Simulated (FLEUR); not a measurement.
FLEUR run on Cs (Fm-3m, 1 atom in the cell): self-consistent single point.

Method of the run: FLEUR with PBE, all-electron FLAPW (FLEUR), scalar-relativistic valence with spin-orbit coupling in second variation.

```xyz
1
Lattice="0.0000 3.9483 3.9483 3.9483 0.0000 3.9483 3.9483 3.9483 0.0000" Properties=species:S:1:pos:R:3 pbc="T T T"
Cs     0.0000     0.0000     0.0000
```

Reference input (self-consistent single point, DFT, PBE, all-electron FLAPW (FLEUR), scalar-relativistic valence): Kmax = 3.8 1/bohr; GmaxXC = 15.2 1/bohr; xcFunctional = pbe; jspins = 1; l_soc = F; mode = gauss; fermiSmearingEnergy = 0.00999582 Htr; mesh (inpgen div1-3) = 10 10 10; inpgen gamma flag = true; Gmax = 15.2 1/bohr; numbands = 0; maxIterBroyd = 15. This run's input differs from it in these lines:

```diff
@@ -14,2 +14,3 @@
 &kpt div1=10 div2=10 div3=10 gamma=t /
+&soc 0.0 0.0 /
 &end /
@@ -27,5 +28,5 @@
       <magnetism jspins="1"/>
-      <soc l_soc="F" theta="0.0" phi="0.0" spav="F"/>
+      <soc l_soc="T" theta="0.0" phi="0.0" spav="F"/>
       <expertModes spex="0" secvar="F"/>
-      <geometryOptimization l_f="T" forcealpha="1.0" forcemix="BFGS" epsdisp="0.00001" epsforce="0.00001"/>
+      <geometryOptimization l_f="F" forcealpha="1.0" forcemix="BFGS" epsdisp="0.00001" epsforce="0.00001"/>
       <ldaU l_linMix="F" mixParam="0.05" spinf="1.0"/>
```

Output, abridged:

```
 Iteration:     1   Distance:       1.60292755 me/bohr^3
 Iteration:     2   Distance:       1.50972002 me/bohr^3
 Iteration:     3   Distance:       0.39954325 me/bohr^3
 Iteration:     4   Distance:       0.24552109 me/bohr^3
 Iteration:     5   Distance:       0.08825508 me/bohr^3
   [... 4 lines left out ...]
 Iteration:    10   Distance:       0.00028294 me/bohr^3
 Iteration:    11   Distance:       0.00016535 me/bohr^3
 Iteration:    12   Distance:       0.00002490 me/bohr^3
 Iteration:    13   Distance:       0.00000259 me/bohr^3
 Run finished successfully
 Stop message:
   all done

[file out, last iteration]
             iter=     13
[...]
          total density-effective poten   -1.3086131888E+04
          total charge density-energy d   -1.9270327114E+02
 Updated energy parameters for spin:           1
[...]
 fermi energy and band-weighting factors:

[...]
FERMIE:
          first approx. to ef    (T=0)  :   0.071024 htr   (energy of the highest occ. eigenvalue)
          number of occ. states  (T=0)  :       1296
          first approx. to seigv (T=0)  :  -6.995795 htr
          sum of weights of occ. states :   9.006000
          sum of semicore charge        :   0.000000 e
          fermi energy=   0.07065 har   work function=  -1.92257 ev
          number of valence electrons=  18.00001
     band-weighting factor for spin=    1
     k-point=    1
   [... lines left out ...]
     k-point=  101
     k-point=  102
     k-point=  103
     k-point=  104
     k-point=  105
     k-point=  106
     k-point=  107
     k-point=  108
     k-point=  109
     k-point=  110
     k-point=  111
     k-point=  112
     k-point=  113
     k-point=  114
     k-point=  115
     k-point=  116
     k-point=  117
     k-point=  118
     k-point=  119
     k-point=  120
      0.000 0.000 0.000 0.000 0.000 0.000 0.000 0.000 0.000 0.000 0
```

The run converged in 13 iterations. The printed work function is only the Fermi energy with its sign reversed: a bulk cell has no vacuum level, so it says nothing about a Cs surface. The cell holds 9 valence electrons (5s, 5p and 6s); the printed 18 is twice that. 

The starting cell comes from a database of computed structures (which also holds hypothetical and non-ambient phases and stackings), without a prior relaxation at this level. Values depend on the basis (sphere radii, cutoffs, local orbitals), which need not be converged.

Cost on one core of a shared machine: roughly 5 min.
